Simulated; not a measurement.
Antifluorite K2S was calculated with r²SCANh (plane waves, PAW).

Numerical settings: plane-wave cutoff 520 eV, 6×6×6 k mesh, Fermi–Dirac smearing 0.01 eV, scalar-relativistic PAW data made under PBE.

The cell has the measured lattice: a = 7.391 Å, b = 7.391 Å, c = 7.391 Å, α = 90.00°, β = 90.00°, γ = 90.00°.

Problem. Predict the band gap and smallest direct gap on the k points sampled.

Solution. 
* **band gap**: 3.33 eV (on the SCF k mesh) (indirect)
* **smallest direct gap on the k points sampled**: 3.53 eV

Note: cell and atoms aren't relaxed at this level.

Static lattice: no zero-point or thermal effects.

Computing time: about 4 core-minutes (a rough figure).

The program is an electronic-structure code.
